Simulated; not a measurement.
Here is the system:

```
CELL_PARAMETERS angstrom
      0.02569     2.82648     2.83868
      2.91177     0.03491     2.82946
      2.92951     2.83499     0.01717
ATOMIC_POSITIONS crystal
  As 0.75062 0.75150 0.74972
  Al 0.99938 0.99850 0.00028
```

No spin polarisation.

Computed with r2SCAN, spin-orbit coupling left out, earlier PAW set. Settings: 10×10×10 k-points, 0.05 eV Fermi–Dirac smearing.

Q: Predict the stress and valence-band top at Γ.

A: The stress (xx, yy, zz, yz, xz, xy; compression positive) is (-2.17, -0.03, -0.27, -0.56, -0.16, -0.86) GPa and the valence-band top at Γ (three highest levels, from the VBM) is 0.00, -0.08, -0.24 eV.

The levels and masses belong to the bands next to the band gap. The cells carry an imposed strain or load. Whether these cells are dynamically stable was not tested. The cell was made from AlAs in the zinc blende structure (space group F-43m, No. 216) by this change: strain tensor (xx, yy, zz, yz, xz, xy) = (+2.45, −0.88, −0.45, +0.47, +0.14, +0.77) %.
